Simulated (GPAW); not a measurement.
Band structure of TiTe2 (P1, 3 atoms in the cell).

```
CELL_PARAMETERS angstrom
      3.82421     0.00000     0.00000
     -1.91210     3.31186     0.00000
      0.00000     0.00000     6.71825
ATOMIC_POSITIONS crystal
  Ti 0.99591 0.00086 0.99983
  Te 0.66878 0.33080 0.74998
  Te 0.33531 0.66834 0.25019
```

Method: PBE, GPAW PAW datasets PBE (gpaw-data 1.0.1) (plane waves; GPAW).

Settings: mode = pw; ecut = 800 eV; xc = PBE; kpts = 6 6 3; mesh shift (steps) = 0 0 0; occupations.name = methfessel-paxton; occupations.width = 0.136 eV; occupations.order = 0; nbands = -7; convergence.forces = 0.001 eV/Å; symmetry.symmorphic = false; symmetry.tolerance = 0.0005; maxiter = 150; bandpath_npoints = 40.

The starting cell comes from a database of computed structures (which also holds hypothetical and non-ambient phases and stackings), without a prior relaxation at this level. Its atoms were displaced at random from the sites of space group no. 164. Spin-orbit coupling is off. Spin polarisation is off, so a magnetic state, if there is one, cannot be reached.

Levels in eV from the Fermi level, bands 9 to 16:
```json
[
 {"point": "Γ", "9": "-1.76", "10": "0.26", "11": "0.34", "12": "0.35", "13": "0.41", "14": "0.91", "15": "0.93", "16": "3.10"},
 {"point": "M", "9": "-2.46", "10": "-2.32", "11": "-1.82", "12": "-1.10", "13": "0.05", "14": "1.06", "15": "1.36", "16": "2.47"},
 {"point": "K", "9": "-3.55", "10": "-2.38", "11": "-2.24", "12": "-2.22", "13": "0.87", "14": "1.32", "15": "1.33", "16": "2.07"},
 {"point": "A", "9": "-1.72", "10": "-1.71", "11": "0.33", "12": "0.34", "13": "0.72", "14": "0.73", "15": "0.96", "16": "3.38"},
 {"point": "L", "9": "-2.32", "10": "-1.99", "11": "-1.14", "12": "-0.78", "13": "-0.19", "14": "1.06", "15": "1.34", "16": "2.71"},
 {"point": "H", "9": "-3.72", "10": "-2.95", "11": "-1.73", "12": "-1.72", "13": "0.88", "14": "1.01", "15": "1.01", "16": "2.79"}
]
```

Bands cross the Fermi level along this path, so the cell is metallic at this level.
